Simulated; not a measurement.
Bond-angle distributions (per cent of the angles at each element, bins of 10°) of a relaxed model of amorphous Ru$_{24}$Al$_{24}$ at 7.18 g/cm³. These are PBE, scalar-relativistic without spin-orbit coupling (plane waves to 420 eV, PAW) values and carry that method's errors.

A CHGNet melt-quench gave the starting glass, which DFT then relaxed. The hot cell started wider than the set density and was brought back towards it in steps. It is the lowest in DFT energy of 2 quenches. It is a model cell: composition and starting density were chosen by hand, and all elements were melted together. No dispersion term was used. Its density started from a set value of 6.90 and ended at 7.18 g/cm³. The simulated quench (nominally 230 K/ps over its main leg) is rapid and tends to freeze in more defects than a deposited or slowly cooled glass has. A cell of this size samples the disorder only roughly. The volume was free in the relaxation, at fixed shape. Stress components on the final sampling reach 1.7 GPa. On a 2×2×2 Γ-centred mesh force components of up to 0.21 eV/Å stay, since the relaxation ran on one k-point at (1/4, 1/4, 1/4).

Bonds are counted up to Ru-Ru 3.52 Å, Ru-Al 3.04 Å, Al-Al 3.00 Å. The Al-Al cut-off falls inside the first shell: many Al-Al pairs lie just beyond it. The angles at Al therefore leave out part of that shell, and the count of neighbours of Al is too low.

| angle (°) | at Ru | at Al |
|---|---|---|
| 50-60 | 19 | 17 |
| 60-70 | 11 | 15 |
| 70-80 | 6 | 7 |
| 80-90 | 7 | 5 |
| 90-100 | 7 | 6 |
| 100-110 | 10 | 10 |
| 110-120 | 11 | 14 |
| 120-130 | 9 | 8 |
| 130-140 | 5 | 7 |
| 140-150 | 4 | 3 |
| 150-160 | 3 | 3 |
| 160-170 | 3 | 3 |
| 170-180 | 2 | 1 |

They go with these counts of neighbours within the cut-offs, contacts between like atoms included: Ru mean 11.9, most often 11; Al mean 9.4, most often 10.
